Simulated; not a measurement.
Take Sn in the diamond structure (space group Fd-3m, No. 227; a = 6.6554 Å) as the base.

The other end (x = 1) is Ge in the diamond structure (space group Fd-3m, No. 227): 23.91 Å³/atom, gap zero.

Computed with PBE/PAW, without spin-orbit coupling.

Before the change:

```
Item                                Value
-----------------------------  ----------
Shortest interatomic distance  5.446 bohr
```

Now apply this change: a fraction x = 0.625 of the Sn sites is given to Ge, ordered in a cell of 8 atoms (starting symmetry Pm) and fully relaxed.

Tabulated Pauling electronegativity and covalent radius: Sn 1.96, 1.39 Å; Ge 2.01, 1.20 Å.

Starting cell:

```xyz
8
Lattice="0.0000 -3.0639 -3.0639 -6.1277 3.0639 -3.0639 6.1277 3.0639 -3.0639" Properties=species:S:1:pos:R:3 pbc="T T T"
Ge    -4.5958     1.5319    -4.5958
Ge    -1.5319     4.5958    -4.5958
Sn    -1.5319     1.5319    -1.5319
Ge     1.5319     1.5319    -4.5958
Sn     0.0000     0.0000     0.0000
Sn     3.0639     0.0000    -3.0639
Ge     3.0639     3.0639    -6.1277
Ge     0.0000     3.0639    -3.0639
```

Q: How does this affect the mixing energy and shortest interatomic distance?

A: The mixing energy amounts to +0.04 eV/atom (to 0.01 eV only: unlike meshes or grids); the shortest interatomic distance decreases by 0.742 bohr, from 5.446 bohr to 4.704 bohr.

Each cell is one ordered arrangement of few atoms, which overstates ordering effects compared with a random alloy. Stability against distortions was not tested. The final runs are not spin-polarised. The zero or small gap of Ge can change with the level of theory.
